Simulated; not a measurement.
# Ag2O: pressure series

Take Ag2O (space group Pn-3m, No. 224; a = 4.812 Å) as the base.

Cell and atoms are relaxed at each pressure.

Levels (PAW): PBE (420 eV, spin-orbit coupling left out); PBEsol (420 eV, scalar-relativistic without spin-orbit coupling).

The base cell above is that of PBE; each level relaxes its own structures.

```
case              volume per atom, PBE  volume per atom, PBEsol
----------------  --------------------  -----------------------
pressure −2 GPa               19.16 Å³                      [?]
pressure −1 GPa               18.85 Å³                 17.58 Å³
pressure 0.3 GPa              18.50 Å³                      [?]
pressure 0.7 GPa              18.40 Å³                 17.24 Å³
pressure 1.5 GPa              18.20 Å³                 17.10 Å³
pressure 3 GPa                17.87 Å³                 16.84 Å³
pressure 5 GPa                17.48 Å³                      [?]
pressure 7.5 GPa              17.05 Å³                      [?]
pressure 10 GPa               16.68 Å³                 15.88 Å³
```

Q: What belongs in the blanks?

A: 
- pressure −2 GPa, volume per atom, PBEsol: 17.80 Å³
- pressure 0.3 GPa, volume per atom, PBEsol: 17.32 Å³
- pressure 5 GPa, volume per atom, PBEsol: 16.53 Å³
- pressure 7.5 GPa, volume per atom, PBEsol: 16.18 Å³

PBE lies above PBEsol in every row, by 0.80 Å³ to 1.35 Å³. They put the cases in the same order.

The k-mesh is 7×7×7, Gamma-centred. Load acts through the strain it causes; cell and atoms are relaxed under it. No phonon test of stability was made. No other phases were tried under pressure. No Hubbard U is applied. Ag2O is a semiconductor with filled Ag d shells, and semilocal functionals such as PBE and PBEsol underestimate its gap. All final runs are without spin polarisation.
